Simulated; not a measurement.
Start from LiH in the rock salt structure (space group Fm-3m, No. 225).

```yaml
crystal:
  lattice:
    - [0.00000, 2.00373, 2.00373]
    - [2.00373, 0.00000, 2.00373]
    - [2.00373, 2.00373, 0.00000]
  atoms:
    - { symbol: H, position: [0.00000, 0.00000, 0.00000] }
    - { symbol: Li, position: [0.50000, 0.50000, 0.50000] }
```

Cartesian axes are those of the cell as printed.

Method: PBE/PAW, no SOC, earlier PAW set.

For the base:

| Quantity | Result |
|---|---|
| Valley order | X along ⟨100⟩ 2.98 eV |
| Volume per atom | 8.04 Å³ |

One thing is altered: uniaxial stress, 5 GPa compression along x; all other stress components relax to zero.

Estimate the effect on the valley order, energy relative to the base, volume per atom and hole mass.

The valley order (the lowest conduction-band minima on the path, energy above the VBM, named in the base's zone) changes from X along ⟨100⟩ 2.98 eV to X along [001] 2.39 eV; X along [100] 3.24 eV; the energy increases by 6.0 meV/atom; the volume per atom decreases by 0.29 Å³ to 7.75 Å³; the hole mass amounts to 0.15 mₑ along k, 2.4 mₑ across (at X).

The levels and masses belong to the bands next to the band gap. Load acts through the strain it causes; cell and atoms are relaxed under it. Effective masses come from finite differences of ±0.01 Å⁻¹. Along k means along the line from Γ to the band edge. Beyond what the load breaks, stability against distortions was not tested.
